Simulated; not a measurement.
How far PBE and PBEsol part for NbAs

Consider NbAs (space group I4_1md, No. 109; a = 3.4733 Å, c = 11.7479 Å).

(Cell as relaxed with PBE.)

Levels (PAW, earlier PAW set): PBE (420 eV, no spin-orbit coupling); PBEsol (420 eV, no spin-orbit coupling).

Each level relaxes its own structure.

```tsv
quantity	PBE	PBEsol
volume per atom	17.72 Å³	[?]
lattice parameter a	3.473 Å	[?]
lattice parameter c	11.748 Å	[?]
band gap	zero	[?]
```

**Question.** What does PBEsol give?

**Answer.** 
- volume per atom, PBEsol: 17.14 Å³
- lattice parameter a, PBEsol: 3.439 Å
- lattice parameter c, PBEsol: 11.592 Å
- band gap, PBEsol: zero

PBE's volume per atom lies 0.58 Å³ above PBEsol's (3.4 %); PBE's lattice parameter a lies 0.034 Å above PBEsol's (1.0 %); PBE's lattice parameter c lies 0.156 Å above PBEsol's (1.3 %); the two agree on the band gap. Neither level is exact; PBEsol is the comparison here, not a measurement.

No phonon test of stability was made. All final runs are without spin polarisation. The zero gap is a property of the material: NbAs is a Weyl semimetal.
